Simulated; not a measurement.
Band offset of AlSb/InP (110) on InP by the potential line-up, from a (110) superlattice of 7 layers of AlSb and 7 of InP (both in the zinc blende type), in-plane lattice that of InP. AlSb is strongly compressed in the plane to fit it, in the superlattice and in the bulk cell that gives its edges, so its gap here isn't that of unstrained AlSb. The superlattice cell holds Al7Sb7In7P7. Offsets are the edge of InP less that of AlSb.

Level of theory: PBE (plane waves to 420 eV, PAW). Scalar-relativistic, without spin–orbit coupling; with elements this heavy it can move edges by tenths of an eV. Its k-point mesh 6×4×1, Fermi–Dirac width 0.01 eV.

```json
[
 {"quantity (eV)": "valence edge over the bulk's mean potential (PBE)", "AlSb": "2.430", "InP": "3.214"},
 {"quantity (eV)": "conduction edge over the same (PBE)", "AlSb": "2.831", "InP": "3.656"}
]
```

In the superlattice the mean electrostatic potential energy in InP lies -1.554 eV against that in AlSb (PBE).

**Question.** Work out the offsets and the type of alignment.

**Answer.** Valence: 3.214 − (2.430) + (-1.554) = -0.770 eV. Conduction: 3.656 − (2.831) + (-1.554) = -0.729 eV. In PBE the junction is type III (broken gap): InP's conduction edge lies below AlSb's valence edge. PBE makes the gap of InP far too small, though, so this broken gap is most likely an error of the functional, and a realistic gap would make the alignment staggered (type II).
